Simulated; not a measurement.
Zinc-blende ZnO (metastable phase), treated with B3LYP (VWN-RPA form) (PAW).

Numerical settings: plane-wave cutoff 460 eV, 8×8×8 k mesh, Fermi–Dirac smearing 0.01 eV, scalar-relativistic PAW data made under PBE.

The direct gap at Γ against volume; x = 100 ln(V/12.228 Å³). One gap is withheld.

| V (Å³/atom) | x | gap (eV) |
|---|---|---|
| 11.616 | -5.13 | ? |
| 11.821 | -3.39 | 2.755 |
| 12.228 | 0.00 | 2.670 |
| 12.533 | 2.46 | 2.607 |
| 12.839 | 4.88 | 2.544 |

### Question
Fit a straight line to the rows shown, give the volume deformation potential and predict the withheld gap.

### Answer
Means of the 4 rows: x̄ = 0.987, ȳ = 2.6440 eV. Σ(x − x̄)(y − ȳ) = -0.9553 and Σ(x − x̄)² = 37.457, so the slope is -0.0255 eV per unit of x, and dE_g/d ln V = 100 × (-0.0255) eV. At x = -5.13: 2.6440 + (-0.0255) × (-5.13 − (0.987)) = 2.800 eV. The run gives 2.799 eV, 0.001 eV below the line.

Measured, for comparison: band gap 3.27 eV (temperature not stated, not corrected to a static lattice, thin film (phase not grown in bulk); the source names no primary; as tabulated in Aras and Kılıç (2014), arXiv:1312.4272). Computed (rounded, at the equilibrium volume) less measured: band gap -0.61 eV.
